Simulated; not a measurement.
**MgSe: response to strain**

Take MgSe in the rock salt structure (space group Fm-3m, No. 225; a = 5.508 Å) as the base. Axes: x, y, z lie along the cube axes.

Strains are applied to the cell and any free atomic positions relax; under biaxial strain the out-of-plane vector relaxes too.

The values are results of PBE, PAW, 420 eV (no spin-orbit coupling), not measurements.

```tsv
biaxial strain, plane normal [111], relaxed out of plane (%)	band gap (eV)
0	1.77
0.42	?
0.83	1.67
1.25	1.62
1.67	1.57
2.08	1.53
2.5	1.48
```

Task: Fit E_g = E₀ + Dε (ε in %) to the rows shown and predict the withheld row.

Result: Least squares on the printed values gives E₀ = 1.77 eV, D = -116 meV per % of strain (largest residual 0.00 eV); this predicts 1.72 eV, and the run gives 1.72 eV, in agreement.

Stability against distortions was not tested.
